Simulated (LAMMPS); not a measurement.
Symmetric tilt boundaries about [1-10] in Si (diamond structure) at 0 K, each the lowest of many starting structures.

All values are model results, not measurements: classical force field (static), pair style tersoff/mod, file Si.tersoff.mod; code LAMMPS.

```json
[
 {"rotation (°)": "38.9", "energy": "0.904 J/m²", "Σ": "9", "excess volume": "0.13 Å", "plane": "(114)"},
 {"rotation (°)": "86.6", "energy": "0.824 J/m²", "Σ": "17", "excess volume": "0.15 Å", "plane": "(223)"},
 {"rotation (°)": "130", "energy": "0.717 J/m²", "Σ": "11", "excess volume": "0.02 Å", "plane": "(332)"}
]
```

Caution: the lowest energy was reached by under three starts, so a lower structure may have been missed.
